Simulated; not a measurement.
A computed series for Au: response to strain

Take Au in the fcc (Cu type) structure (space group Fm-3m, No. 225; relaxed with 0.1 eV smearing) as the base.

```
Au
1.0
    0.00000     2.04148     2.04148
    2.04148     0.00000     2.04148
    2.04148     2.04148     0.00000
Au
1
Direct
  0.00000   0.00000   0.00000
```

Strains are applied to the cell and any free atomic positions relax.

Level of theory: Kohn–Sham DFT with the PBEsol functional, run with PAW and 420 eV plane waves, no spin-orbit coupling.

Candidates:
(a) isotropic strain +0.50 %
(b) isotropic strain +3.00 %
(c) isotropic strain +2.00 %
(d) isotropic strain +1.50 %

Notes on the quantities. energy relative to the base: free energy F.

Q: Order them by energy relative to the base, lowest first.

A: (a) isotropic strain +0.50 % (+2.0 meV/atom), (d) isotropic strain +1.50 % (+18 meV/atom), (c) isotropic strain +2.00 % (+30 meV/atom), (b) isotropic strain +3.00 % (+65 meV/atom)

Whether these cells are dynamically stable was not tested.
